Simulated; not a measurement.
The parent structure is ZrB2 (space group P6/mmm, No. 191; a = 3.171 Å, c = 3.542 Å; relaxed with 0.1 eV smearing). Axes: x lies along a and z along c of the hexagonal cell.

Method: Kohn–Sham DFT with the PBE functional, run with PAW and 420 eV plane waves, scalar-relativistic without spin-orbit coupling.

Perturbation: a pure shear with ε_xz = ε_zx = 0.0057, atoms relaxed at fixed cell.

What does the calculation give for the energy relative to the base and stress after the change?

The energy goes up by 1.0 meV/atom; the stress (xx, yy, zz, yz, xz, xy; compression positive) amounts to (0.1, 0.0, 0.1, 0.0, -2.9, 0.0) GPa.

The cells carry an imposed strain or load. No phonon test of stability was made. All final runs are without spin polarisation.
